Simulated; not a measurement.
## KTaO3: response to strain

The reference is KTaO$_{3}$ in the cubic perovskite structure (space group Pm-3m, No. 221; a = 3.985 Å). Axes: x, y, z lie along the cube axes.

Strains are applied to the cell and any free atomic positions relax; under biaxial strain the out-of-plane vector relaxes too; under stress the whole cell relaxes.

Computed with PBEsol, no spin-orbit coupling.

Notes on the quantities. pressure: mean of the normal stresses, compression positive; energy relative to the base: free energy F.

| change | volume per atom | band gap | gap character | pressure | energy relative to the base |
|---|---|---|---|---|---|
| base | 12.66 Å³ | 2.14 eV | indirect, R → Γ | 0.00 GPa | 0 meV/atom |
| biaxial strain −2.97 %, plane normal [001], relaxed out of plane | 12.05 Å³ | 2.19 eV | indirect, A → Γ | 11.91 GPa | +39 meV/atom |
| biaxial strain −0.72 %, plane normal [001], relaxed out of plane | 12.51 Å³ | 2.15 eV | indirect, A → Γ | 2.52 GPa | +2.1 meV/atom |
| biaxial strain −1.77 %, plane normal [111], relaxed out of plane | 12.40 Å³ | 2.12 eV | indirect, T → Γ | 4.42 GPa | +9.2 meV/atom |
| isotropic strain +2.27 % | 13.54 Å³ | 1.99 eV | indirect, R → Γ | -11.75 GPa | +34 meV/atom |
| uniaxial strain ε_xx = +5.34 % | 13.34 Å³ | 1.96 eV | indirect, A → Γ | -8.51 GPa | +42 meV/atom |
| uniaxial stress, 1 GPa tension along x | 12.68 Å³ | 2.13 eV | indirect, A → Γ | – | +0.1 meV/atom |

With Ta present, leaving out spin-orbit coupling can change the band edges. Symmetry held every atom at its centrosymmetric site in all these cells, so the polar (ferroelectric) distortions that strain can induce in KTaO$_{3}$ are left out; they would lower the energy and change the gap. k-point labels follow each cell's own Brillouin zone.
